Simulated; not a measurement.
Surface energy of the (001) surface of C54 TiSi2 in its 1x1 cell (cut with top plane 2 Si + Ti, bottom plane 2 Si + Ti), outermost plane spacing 2.14 Å in the ideal cut, worked from total energies, which count from the potentials' own zero.

Computed with LDA, at the PBE geometry (plane waves to 420 eV, PAW).

Slab: 18 atoms, Si12Ti6, 10.7 Å thick at the start; k 9x9x1, smearing 0.1 eV, dipole-corrected; single point; on the structure that PBE left under its start's symmetry; no spin, no spin-orbit, no U.

| quantity | value |
|---|---|
| slab, Si12Ti6 | -22011.7509 eV |
| bulk cell, Si4Ti2, on the slab's in-plane mesh | -7339.1196 eV |
| area of one face | 19.876 Å² |

### Question
What surface energy follows, as the mean over the slab's two faces?

### Answer
the slab holds N = 3 bulk cells, so E(slab) − N·E(bulk) = 5.608 eV. Divided by 2A = 39.75 Å² this is 141.1 meV/Å², and with 1 eV/Å² = 16.02 J/m², γ = 2.26 J/m².
